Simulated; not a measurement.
Consider the strain energy of BeS, cell A over cell B. The value is E(A) − E(B), in meV per atom.

A: BeS (wurtzite, P6₃mc), 4 atoms in the cell, strained: lattice held at the given values; this is a structure built by hand that this text hasn't matched to a measured one, k-point mesh 10×10×5 on the run's own vectors.
```yaml
crystal:
  lattice:
    - [3.25545, 0.00000, 0.00000]
    - [-1.62772, 2.81930, 0.00000]
    - [0.00000, 0.00000, 5.66490]
  atoms:
    - { symbol: Be, position: [0.66667, 0.33333, 0.99585] }
    - { symbol: Be, position: [0.33333, 0.66667, 0.49585] }
    - { symbol: S, position: [0.66667, 0.33333, 0.62935] }
    - { symbol: S, position: [0.33333, 0.66667, 0.12935] }
```

B: BeS (wurtzite, P6₃mc), 4 atoms in the cell, strained: lattice held at the given values; this is a structure built by hand that this text hasn't matched to a measured one, k-point mesh 10×10×5 on the run's own vectors.
```
BeS
1.0
    3.39109     0.00000     0.00000
   -1.69555     2.93677     0.00000
    0.00000     0.00000     5.55383
Be S
2 2
Direct
  0.66667   0.33333   0.99996
  0.33333   0.66667   0.49996
  0.66667   0.33333   0.62524
  0.33333   0.66667   0.12524
```

Plane-wave PAW calculations with the program, its PAW set soft_1, cutoff 420 eV, 500 eV for r2SCAN. The structures are at rest with PBE, within the held lattices; other levels are single points on them. HSE06 runs on coarser k-point meshes, mended by the PBE difference between the two meshes. Neutral cells; Fermi-Dirac smearing of at most 0.05 eV in the solids, energies taken to zero width. The lattices are those relaxed with PBE or held as stated, so at other levels the solids can be strained, which adds to the spread. A dispersion term (D3(BJ), or D4 for r2SCAN) was computed beside these levels and is taken off wherever the name lacks it. Space groups of crystals are read within 0.01 Å. Static lattices, no vibrational contributions. No phonons were computed, so the higher form may be unstable once its symmetry is let go.

Question: What value does PBE give?

Answer: 60 meV/atom for A less B, so BeS (wurtzite, P6₃mc) (B) lies lower.

Question: What do the other levels give, and how wide is the spread?

Answer: 
| Level | value (meV/atom) | less PBE |
|---|---|---|
| r2SCAN | 60 | 0 |
| HSE06 | 54 | -6 |

The levels shown span 6 meV/atom, from HSE06 (54) to PBE (60).
